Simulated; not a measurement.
Start from AlFe in the CsCl type structure (space group Pm-3m, No. 221; a = 2.8454 Å; ferromagnetic).

Calculations: plane-wave PAW DFT at the PBEsol level (unnamed code 420 eV), no SOC.

Base values:

| Quantity | Result |
|---|---|
| Lattice parameter a | 5.377 bohr |
| Magnetic state | ferromagnetic |

Modification: every Al is replaced by B, then cell and atoms are relaxed.

Tabulated Pauling electronegativity and covalent radius: Al 1.61, 1.21 Å; B 2.04, 0.84 Å.

What does the calculation give for the lattice parameter a after the change?

The lattice parameter a drops by 0.724 bohr to 4.653 bohr.

How does this affect the magnetic state?

The magnetic state goes from ferromagnetic to non-magnetic.

The magnetic state is the one reached from the starting moments; the real material's order can differ, and small cells can't hold many antiferromagnetic ones. Stability against distortions was not tested. As relaxed here, FeB is a hypothetical phase, not in the database extracts checked. Seeded moments were not kept for Al → B. Spin-polarised in the final run: base; the other runs are not. An odd electron count without spin: FeB.
